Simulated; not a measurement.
Consider GaP in the zinc blende structure (space group F-43m, No. 216; a = 5.438 Å). Axes: x, y, z lie along the cube axes.

Calculations: PBEsol, no spin-orbit coupling.

A first run, uniaxial strain ε_zz = +0.99 %, gives secant values C11 ≈ 130 GPa and C12 ≈ 58 GPa from its stress. A second run applies biaxial strain +2.07 %, plane normal [001], relaxed out of plane.

### Question
What does linear elasticity predict for −ε⊥/ε∥ in the second run, and what does the run give?

### Answer
Linear elasticity: 2 C12/C11 ≈ 0.9. The run gives 0.90, which agrees within the rounding of the elastic constants; they are too coarsely rounded to show any nonlinear part.

Whether these cells are dynamically stable was not tested.
